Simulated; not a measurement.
The parent structure is InP in the zinc blende structure (space group F-43m, No. 216).

```yaml
crystal:
  lattice:
    - [0.00000, 2.97977, 2.97977]
    - [2.97977, 0.00000, 2.97977]
    - [2.97977, 2.97977, 0.00000]
  atoms:
    - { symbol: P, position: [0.75000, 0.75000, 0.75000] }
    - { symbol: In, position: [0.00000, 0.00000, 0.00000] }
```

Calculations: PBE, no SOC.

Base values:

| Property | Result |
|---|---|
| Gap between the host's bands | 0.44 eV |
| Gap character | direct at Γ |

It is then changed as follows: 0.529 holes added to each cell, a density of 1.0×10^22 cm⁻³, with a uniform compensating background at fixed cell and a 300 K Fermi–Dirac width.

Task: How does this affect the gap between the host's bands, Fermi level from band edge and gap character?

Result: The gap between the host's bands goes up by 0.20 eV (0.44 eV → 0.64 eV); the Fermi level relative to the doped band's edge (positive inside the band; to 0.05 eV) comes out as +0.80 eV; the gap character is still direct at Γ.

Charged cell with a jellium background: band edges are those of the host's band count, energies are not comparable with the neutral cell, and many-body gap narrowing is missing. No phonon test of stability was made.
